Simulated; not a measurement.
Base system: CdI2 in the CdI2 type structure (space group P-3m1, No. 164; a = 4.153 Å, c = 6.551 Å; layered, stacked along the Cartesian z axis). Axes: x lies along a and z along c of the hexagonal cell.

Level of theory: PBEsol-D3(BJ), PAW, cutoff 420 eV, no SOC.

It is then changed as follows: the cell is stretched by 2.50 % along x with no lateral relaxation; the atoms relax in the strained cell.

Question: Predict the stress tensor and what it implies for the stiffness.

Answer: Stress of the strained cell less that of the base (GPa, compression positive):
```
  -1.13    0.00    0.00
   0.00   -0.46   -0.05
   0.00   -0.05   -0.34
```

Then −Δσ_ii/ε with ε = 0.0250 gives secant stiffness values (nonlinear terms included at this strain): C11 ≈ 45 GPa, C12 ≈ 18 GPa and C13 ≈ 13 GPa.

Stability against distortions was not tested.
